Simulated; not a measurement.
A calculation on CaO (Fm-3m, No. 225, 8 atoms in the cell; start mp-1079707) returned lattice constant a 4.831 Å, cohesive energy 5.46 eV/atom.

**Question.** Which level of theory produced these numbers?
A) PBE
B) LDA
C) PBE-D3(BJ)
D) PBEsol

**Answer.** A, PBE

The others give: PBE-D3(BJ) 4.783 Å, 5.73 eV/atom; PBEsol 4.767 Å, 5.79 eV/atom; LDA 4.708 Å, 6.35 eV/atom.

Unless a cell is named, each level is at its own relaxed cell (LDA 13.04, PBE 14.09, PBE-D3(BJ) 13.68, PBEsol 13.54 Å³/atom).

Caveats: the start is a much more open structure (23.26 Å³/atom), which relaxed into rock salt, the stable phase of CaO at ambient conditions. The values are for rock salt. The program's density-functional and Hartree–Fock values are scalar-relativistic unless marked +SOC, with PAW data made under PBE.

A start named mp-… is a Materials Project structure, which need not be a measured phase.
